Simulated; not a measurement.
```
CELL_PARAMETERS angstrom
     -5.88871     5.89507     5.88922
      5.88871    -5.89507     5.88922
      5.88871     5.89507    -5.88922
ATOMIC_POSITIONS crystal
  Al 0.99549 0.25000 0.74549
  Al 0.00000 0.50000 0.50000
  Al 0.00451 0.75000 0.25451
  In 0.25000 0.99626 0.74626
  In 0.00000 0.00000 0.00000
  Al 0.25055 0.25055 0.50000
  In 0.25000 0.50374 0.25374
  Al 0.49549 0.75000 0.74549
  Al 0.24945 0.74945 0.00000
  Al 0.50000 0.00000 0.50000
  Al 0.50451 0.25000 0.25451
  In 0.75000 0.49626 0.74626
  In 0.50000 0.50000 0.00000
  Al 0.75055 0.75055 0.50000
  In 0.75000 0.00374 0.25374
  Al 0.74945 0.24945 0.00000
  As 0.23596 0.49820 0.98870
  As 0.24713 0.73666 0.74879
  As 0.25287 0.00166 0.48953
  As 0.50950 0.24726 0.01130
  As 0.26404 0.25274 0.26224
  As 0.49050 0.50180 0.73776
  As 0.51213 0.76334 0.51047
  As 0.73596 0.99820 0.98870
  As 0.48787 0.99834 0.25121
  As 0.74713 0.23666 0.74879
  As 0.75287 0.50166 0.48953
  As 0.00950 0.74726 0.01130
  As 0.76404 0.75274 0.26224
  As 0.99050 0.00180 0.73776
  As 0.01213 0.26334 0.51047
  As 0.98787 0.49834 0.25121
```

The mixing enthalpy is taken against the end members in the zinc blende type, relaxed in the same cell and mesh.

Calculation: PBE (plane waves to 420 eV, PAW). Spin–orbit coupling is left out; PBE gaps are too small against experiment. Its k-point mesh 3×3×3, Fermi–Dirac width 0.01 eV.

**Question.** Give the composition and order of this alloy cell, and its volume, bond lengths, mixing enthalpy and gap.

**Answer.** A 32-atom cell of (Al,In)As started in the zinc blende structure, site fractions Al 0.625, In 0.375, short-range order -0.24 in the first shell of the mixed sites (0 is random, a negative value favours unlike neighbours), space group C222 at the end, an ordered arrangement that its symmetry holds.
- volume per atom = 25.56 Å³
- Al–As bonds = 2.497 Å on average, from 2.482 to 2.514 (40)
- As–In bonds = 2.647 Å on average, from 2.641 to 2.652 (24)
- mixing enthalpy per site of the mixed sublattice = 28 meV
- departure of the mean lattice parameter from Vegard's line = -0.2 %
- PBE gap over the mesh and listed points off it = 0.78 eV
